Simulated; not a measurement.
## AlAs: response to strain

Base system: AlAs in the zinc blende structure (space group F-43m, No. 216).

```
CELL_PARAMETERS angstrom
      0.00000     2.86406     2.86406
      2.86406     0.00000     2.86406
      2.86406     2.86406     0.00000
ATOMIC_POSITIONS crystal
  As 0.75000 0.75000 0.75000
  Al 0.00000 0.00000 0.00000
```

Cartesian axes are those of the cell as printed.

Strains are applied to the cell and any free atomic positions relax; under biaxial strain the out-of-plane vector relaxes too; under stress the whole cell relaxes.

Levels (PAW, earlier PAW set): PBE (420 eV, no spin-orbit coupling); r2SCAN (500 eV, without spin-orbit coupling).

The base cell above is that of PBE; each level relaxes its own structures.

| case | band gap, PBE | band gap, r2SCAN |
|---|---|---|
| biaxial strain +1.20 %, plane normal [001], relaxed out of plane | 1.38 eV | 1.68 eV |
| isotropic strain −5.08 % | 1.21 eV | 1.53 eV |
| isotropic strain −4.93 % | 1.22 eV | 1.54 eV |
| isotropic strain +1.63 % | 1.41 eV | 1.88 eV |
| isotropic strain +1.67 % | 1.40 eV | 1.88 eV |
| isotropic strain +3.11 % | 1.09 eV | 1.87 eV |
| uniaxial strain ε_xx = −1.28 % | 1.40 eV | 1.71 eV |
| uniaxial strain ε_yy = −0.81 % | 1.44 eV | 1.75 eV |
| tensor shear ε_yz = +2.77 % | 1.12 eV | 1.40 eV |
| tensor shear ε_xy = +1.77 % | 1.29 eV | 1.58 eV |
| strain tensor (xx, yy, zz, yz, xz, xy) = (+2.45, −0.88, −0.45, +0.47, +0.14, +0.77) % | 1.36 eV | 1.66 eV |
| uniaxial stress, 3 GPa tension along z | 1.37 eV | 1.68 eV |

PBE lies below r2SCAN in every row, by 0.28 eV to 0.78 eV. They disagree on the order of isotropic strain +3.11 % and biaxial strain +1.20 %, plane normal [001], relaxed out of plane and of 10 more pairs.

Stability under load was not tested beyond the relaxation.
